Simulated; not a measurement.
ZnInGaO4, response to strain

Base system: ZnInGaO₄ (space group R3m, No. 160), an ordered model cell with Ga and Zn in separate layers; the real crystal mixes them on one site.

```
CELL_PARAMETERS angstrom
      1.67802     0.96880     8.70383
     -1.67802     0.96880     8.70383
      0.00000    -1.93761     8.70383
ATOMIC_POSITIONS crystal
  In 0.99692 0.99692 0.99692
  Ga 0.21295 0.21295 0.21295
  Zn 0.78120 0.78120 0.78120
  O  0.13648 0.13648 0.13648
  O  0.87896 0.87896 0.87896
  O  0.28877 0.28877 0.28877
  O  0.70473 0.70473 0.70473
```

Cartesian axes are those of the cell as printed.

Strains are applied to the cell and any free atomic positions relax; under biaxial strain the out-of-plane vector relaxes too.

Calculations: DFT with PBE, PAW potentials and a 420 eV plane-wave cutoff, no spin-orbit coupling.

Computed cases, in order: biaxial strain −3.73 %, plane normal [001], relaxed out of plane; biaxial strain −1.21 %, plane normal [001], relaxed out of plane; biaxial strain −0.54 %, plane normal [001], relaxed out of plane; the unstrained base; biaxial strain +4.09 %, plane normal [001], relaxed out of plane.

Question: Between which two neighbouring cases does the gap turn between direct and indirect?

Answer: Between the unstrained base (1.11 eV, direct at Γ) and biaxial strain +4.09 %, plane normal [001], relaxed out of plane (0.84 eV, indirect, H₀–L (60 % along) → Γ). The whole series: biaxial strain −3.73 %, plane normal [001], relaxed out of plane: 1.12 eV, direct at Γ; biaxial strain −1.21 %, plane normal [001], relaxed out of plane: 1.12 eV, direct at Γ; biaxial strain −0.54 %, plane normal [001], relaxed out of plane: 1.12 eV, direct at Γ; the unstrained base: 1.11 eV, direct at Γ; biaxial strain +4.09 %, plane normal [001], relaxed out of plane: 0.84 eV, indirect, H₀–L (60 % along) → Γ.

Whether these cells are dynamically stable was not tested.
